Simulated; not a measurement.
ZnF2, response to strain

Base system: ZnF₂ in the rutile structure (space group P4_2/mnm, No. 136).

```
CELL_PARAMETERS angstrom
      4.71731     0.00000     0.00000
      0.00000     4.71731     0.00000
      0.00000     0.00000     3.12851
ATOMIC_POSITIONS crystal
  Zn 0.00000 0.00000 0.00000
  Zn 0.50000 0.50000 0.50000
  F  0.30383 0.30383 0.00000
  F  0.80383 0.19617 0.50000
  F  0.19617 0.80383 0.50000
  F  0.69617 0.69617 0.00000
```

Cartesian axes are those of the cell as printed.

Strains are applied to the cell and any free atomic positions relax.

Method: Kohn–Sham DFT with the PBEsol functional, run with PAW and 420 eV plane waves, no spin-orbit coupling.

Notes on the quantities. energy relative to the base: free energy F; pressure: mean of the normal stresses, compression positive.

| case | energy relative to the base | band gap | pressure | electron mass | volume per atom |
|---|---|---|---|---|---|
| base | 0 meV/atom | 3.45 eV | 0.00 GPa | 0.40 mₑ along c, 0.44 mₑ across (at Γ) | 11.60 Å³ |
| uniaxial strain ε_zz = +0.60 % | +0.3 meV/atom | 3.44 eV | -0.75 GPa | 0.40 mₑ along z, 0.44 mₑ across (at Γ) | 11.67 Å³ |
| uniaxial strain ε_zz = +1.20 % | ___ | ___ | ___ | 0.40 mₑ along z, 0.44 mₑ across (at Γ) | 11.74 Å³ |
| uniaxial strain ε_zz = +1.80 % | +2.2 meV/atom | 3.40 eV | -2.21 GPa | 0.40 mₑ along z, 0.44 mₑ across (at Γ) | 11.81 Å³ |
| uniaxial strain ε_zz = +2.40 % | +4.0 meV/atom | 3.38 eV | -2.90 GPa | 0.40 mₑ along z, 0.44 mₑ across (at Γ) | 11.88 Å³ |
| uniaxial strain ε_zz = +3.00 % | +6.1 meV/atom | 3.37 eV | -3.56 GPa | 0.40 mₑ along z, 0.43 mₑ across (at Γ) | 11.95 Å³ |

Task: Some entries are withheld; estimate them.

Result: 
- uniaxial strain ε_zz = +1.20 %, energy relative to the base: +1.0 meV/atom
- uniaxial strain ε_zz = +1.20 %, band gap: 3.42 eV
- uniaxial strain ε_zz = +1.20 %, pressure: -1.49 GPa

Effective masses come from finite differences of ±0.01 Å⁻¹. No phonon test of stability was made.
